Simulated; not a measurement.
A zigzag MoS2 nanoribbon, N = 8, bare edges, relaxed period 3.161 Å, atoms relaxed at each strain.

| strain | energy (meV a period) | axial force (nN) |
|---|---|---|
| -0.015 | +60.1 | -4.26 |
| +0.015 | +56.8 | +3.73 |

Computed with PBE (plane waves to 420 eV, PAW). Mesh 1×1×20. Collinear spin, started with opposed moments, and moments remain. It repeats along c; a and b span vacuum. An idealised model, cut from the flat sheet. Only distortions within the start's symmetry and period were free. Values not marked SOC lack spin–orbit coupling. No Hubbard term is applied. Fermi–Dirac width 0.05 eV. The two edges differ, and the field of the images 11 Å away isn't corrected. Buckling under compression is shut out by symmetry and the short period. Energies are free energies at a Fermi–Dirac width of 0.05 eV, from the unstrained cell.

Task: Work out the axial stiffness dF/dε in two ways.

Result: From the forces: (+3.73 − (-4.26))/0.030 = 266 nN. From the energies: (E₊ + E₋)/(ε² c) = 0.1169 eV/(0.015² × 3.161 Å) = 164.4 eV/Å = 263 nN. The two agree to within 2 %.
